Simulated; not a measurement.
Antifluorite Li2Se, treated with PBE (PAW).

Numerical settings: plane-wave cutoff 520 eV, 10×10×10 k mesh, scalar-relativistic PAW data made under PBE.

Computed at the level's own relaxed cell.

Problem. Give the computed elastic constant C11, Poisson ratio, Voigt–Reuss–Hill bulk modulus, elastic constant C12 and elastic constant C44.

Solution. 
elastic constant C11: 66.6 GPa
Poisson ratio: 0.189
Voigt–Reuss–Hill bulk modulus: 33.7 GPa
elastic constant C12: 17.2 GPa
elastic constant C44: 27.7 GPa

Elastic constants are with the ions relaxed.

Static lattice: no zero-point or thermal effects.

The program is an electronic-structure code.
